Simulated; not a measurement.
## A computed series for Sc: response to strain

The parent structure is Sc in the hcp (Mg type) structure (space group P6_3/mmc, No. 194; a = 3.318 Å, c = 5.186 Å; relaxed with 0.1 eV smearing). Axes: x lies along a and z along c of the hexagonal cell.

Strains are applied to the cell and any free atomic positions relax; under biaxial strain the out-of-plane vector relaxes too.

The values are results of PBE, no spin-orbit coupling, earlier PAW set, not measurements.

Notes on the quantities. pressure: mean of the normal stresses, compression positive.

```tsv
variant	volume per atom	pressure	space group
base	24.72 Å³	0.0 GPa	P6_3/mmc (No. 194)
biaxial strain −2.30 %, plane normal [001], relaxed out of plane	23.93 Å³	2.0 GPa	P6_3/mmc (No. 194)
biaxial strain −2.29 %, plane normal [001], relaxed out of plane	23.94 Å³	1.9 GPa	P6_3/mmc (No. 194)
biaxial strain +0.68 %, plane normal [001], relaxed out of plane	24.96 Å³	-0.5 GPa	P6_3/mmc (No. 194)
isotropic strain −0.62 %	24.27 Å³	1.0 GPa	P6_3/mmc (No. 194)
isotropic strain +1.10 %	25.55 Å³	-1.7 GPa	P6_3/mmc (No. 194)
uniaxial strain ε_zz = −0.63 %	24.57 Å³	0.3 GPa	P6_3/mmc (No. 194)
uniaxial strain ε_zz = +2.20 %	25.27 Å³	-1.1 GPa	P6_3/mmc (No. 194)
uniaxial strain ε_zz = +4.76 %	25.90 Å³	-2.2 GPa	P6_3/mmc (No. 194)
tensor shear ε_yz = +3.97 %	24.68 Å³	0.1 GPa	C2/m (No. 12)
```

No phonon test of stability was made. The final runs are not spin-polarised.
